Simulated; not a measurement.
A geometry from early in the relaxation of a constructed model of the (111) surface of fcc Cu, a pseudomorphic layer of Rh in the host's stacking (bottom of the slab: a bare face, its two planes held).

```
CELL_PARAMETERS angstrom
      2.56680     0.00000     0.00000
     -1.28340     2.22291     0.00000
      0.00000     0.00000    29.00000
ATOMIC_POSITIONS crystal
  Cu 0.33333 0.66667 0.27715
  Cu 0.66667 0.33333 0.34942
  Cu 0.00000 0.00000 0.42169
  Cu 0.33333 0.66667 0.49396
  Cu 0.66667 0.33333 0.56623
  Cu 0.00000 0.00000 0.63850
  Rh 0.33333 0.66667 0.72285
```

Set-up: 7 atoms, 12.9 Å thick at the start with caps and adatoms (thin: gaps and levels are the slab's own); mesh 17x17x1; 0.1 eV smearing; dipole correction on; one frame; symmetry of the start imposed; no spin, no spin-orbit, no U.

Q: Which of the free atoms feel forces over three tenths of the largest with PBE, and what are they? Held atoms (counted from 1): 1, 2.

A: 

```tsv
atom	Fx (eV/Å)	Fy	Fz
Rh7	0.00	0.00	-0.87
Cu6	0.00	0.00	0.82
```
